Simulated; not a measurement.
A working input for Tl10Hg3Cl16 (I4/m, 29 atoms in the cell) (DFT, PBEsol, plane waves, default PAW files made with PBE):

Input:
```yaml
# Tl10Hg3Cl16
crystal:
  lattice:
    - [-4.25306600, 4.25306600, 11.88704300]
    - [4.25306600, -4.25306600, 11.88704300]
    - [4.25306600, 4.25306600, -11.88704300]
  atoms:
    - { symbol: Cl, position: [0.09950000, 0.09950000, 0.00000000] }
    - { symbol: Cl, position: [0.90050000, 0.90050000, 0.00000000] }
    - { symbol: Cl, position: [0.39710000, 0.39710000, 0.00000000] }
    - { symbol: Cl, position: [0.60290000, 0.60290000, 0.00000000] }
    - { symbol: Hg, position: [0.00000000, 0.00000000, 0.00000000] }
    - { symbol: Cl, position: [0.34890000, 0.42690000, 0.40280000] }
    - { symbol: Cl, position: [0.42690000, 0.02410000, 0.07800000] }
    - { symbol: Cl, position: [0.02410000, 0.94610000, 0.59720000] }
    - { symbol: Cl, position: [0.94610000, 0.34890000, 0.92200000] }
    - { symbol: Cl, position: [0.65110000, 0.57310000, 0.59720000] }
    - { symbol: Cl, position: [0.57310000, 0.97590000, 0.92200000] }
    - { symbol: Cl, position: [0.97590000, 0.05390000, 0.40280000] }
    - { symbol: Cl, position: [0.05390000, 0.65110000, 0.07800000] }
    - { symbol: Hg, position: [0.75000000, 0.25000000, 0.50000000] }
    - { symbol: Hg, position: [0.25000000, 0.75000000, 0.50000000] }
    - { symbol: Tl, position: [0.25810000, 0.25810000, 0.00000000] }
    - { symbol: Tl, position: [0.74190000, 0.74190000, 0.00000000] }
    - { symbol: Cl, position: [0.15260000, 0.33150000, 0.48410000] }
    - { symbol: Cl, position: [0.33150000, 0.84740000, 0.17890000] }
    - { symbol: Cl, position: [0.84740000, 0.66850000, 0.51590000] }
    - { symbol: Cl, position: [0.66850000, 0.15260000, 0.82110000] }
    - { symbol: Tl, position: [0.45370000, 0.25850000, 0.53300000] }
    - { symbol: Tl, position: [0.25850000, 0.72550000, 0.80480000] }
    - { symbol: Tl, position: [0.72550000, 0.92070000, 0.46700000] }
    - { symbol: Tl, position: [0.92070000, 0.45370000, 0.19520000] }
    - { symbol: Tl, position: [0.54630000, 0.74150000, 0.46700000] }
    - { symbol: Tl, position: [0.74150000, 0.27450000, 0.19520000] }
    - { symbol: Tl, position: [0.27450000, 0.07930000, 0.53300000] }
    - { symbol: Tl, position: [0.07930000, 0.54630000, 0.80480000] }
kpoints:
  mp_grid:
    grid: [3, 3, 3]
    shift: [0.5, 0.5, 0.5]
hamiltonian:
  xc: pbesol
  pseudopotentials:
    kind: paw
scf:
  occupations:
    method: cold
    width: 0.136
output:
  forces: true
  eigenvalues: true
  stress: true
```

The run converged in 15 iterations: free energy E − TS (on the zero of these files) -170953.1464 eV; top of the valence band (on the code's own zero) 4.14 eV; gap on the k-point mesh 0.24 eV; pressure -1.68 GPa; largest force (vector length) 1.282 eV/Å. Each of these slips is then made, one at a time:

(1)
fractional positions typed under position_ang

(2)
```diff
+total_charge: 2.0
```

Problem. How does each altered input end?

Solution. 
(1) Fractional and Cartesian coordinates mixed up. The program stopped before any SCF iteration.
```
SCF: the overlap matrix is not positive definite, so this SCF or pass stopped before solving anything: energies and bands computed with it would not be physical. With PAW pseudopotential files every eigenvalue of that matrix must be above 0; at 14 of 14 k-points the lowest is not, and the worst, at k-point 3 (counted from zero), is -2.5e0 (as compu [...]
```

(2) An unintended net charge. The run converged in 16 iterations without an error; against the sound input the pressure goes from -1.68 to -2.33 GPa and the largest force goes from 1.282 to 1.171 eV/Å.

The starting cell comes from a database of published, mostly measured structures (it also holds non-ambient and calculated ones), without a prior relaxation at this level. Its lattice was rescaled by a random factor within 2.5 % of one. Spin-orbit coupling is off. In the base run, forces exceed 1 eV/Å. The program's pressure includes its estimate of the finite-basis (Pulay) stress. The shifted mesh does not hold Γ, so a gap read on it misses any band edge there.

Left out of this page: 3 runs of the series outside the window shown, repeating another row's setting, or not comparable; 1 run of the series on a method kept out of this collection.
